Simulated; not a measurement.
Start from HgS in the zinc blende structure (space group F-43m, No. 216; a = 5.992 Å). Axes: x, y, z lie along the cube axes.

Method: PBE, no spin-orbit coupling.

Strains are applied to the cell and any free atomic positions relax.

One change was made to it. Results:

The largest internal atomic displacement is 0.017 Å; the energy grows by 1.1 meV/atom; the pressure (mean of the normal stresses, compression positive) remains 0.0 GPa; the shortest interatomic distance remains 2.594 Å.

**Question.** Which change produced these results?
A) tensor shear ε_xy = +2.00 %
B) tensor shear ε_xy = +1.71 %
C) tensor shear ε_xy = +1.14 %

**Answer.** C, tensor shear ε_xy = +1.14 %. For comparison, the energy relative to the base in the other runs: tensor shear ε_xy = +1.71 % gives +2.4 meV/atom; tensor shear ε_xy = +2.00 % gives +3.3 meV/atom.

No phonon test of stability was made. The final runs are not spin-polarised.
